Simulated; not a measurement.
## A computed series for WS2: response to strain

The reference is WS₂ (space group P6_3/mmc, No. 194; layered, stacked along the Cartesian z axis).

```
WS2
1.0
    3.15413     0.00000     0.00000
   -1.57707     2.73156     0.00000
    0.00000     0.00000    12.14083
W S
2 4
Direct
  0.66667   0.33333   0.75000
  0.33333   0.66667   0.25000
  0.66667   0.33333   0.37970
  0.33333   0.66667   0.87970
  0.33333   0.66667   0.62030
  0.66667   0.33333   0.12030
```

Cartesian axes are those of the cell as printed.

Strains are applied to the cell and any free atomic positions relax.

Method: PBE-D3(BJ), PAW, 420 eV (without spin-orbit coupling).

Candidates:
(a) uniaxial strain ε_xx = −0.60 %
(b) uniaxial strain ε_xx = −1.20 %
(c) uniaxial strain ε_xx = −2.40 %
(d) uniaxial strain ε_xx = −1.80 %
(e) uniaxial strain ε_xx = −3.00 %

Notes on the quantities. energy relative to the base: free energy F.

### Question
Order them by energy relative to the base, highest first.

### Answer
(e) uniaxial strain ε_xx = −3.00 % (+13 meV/atom), (c) uniaxial strain ε_xx = −2.40 % (+8.4 meV/atom), (d) uniaxial strain ε_xx = −1.80 % (+4.7 meV/atom), (b) uniaxial strain ε_xx = −1.20 % (+2.0 meV/atom), (a) uniaxial strain ε_xx = −0.60 % (+0.5 meV/atom)

Stability against distortions was not tested.
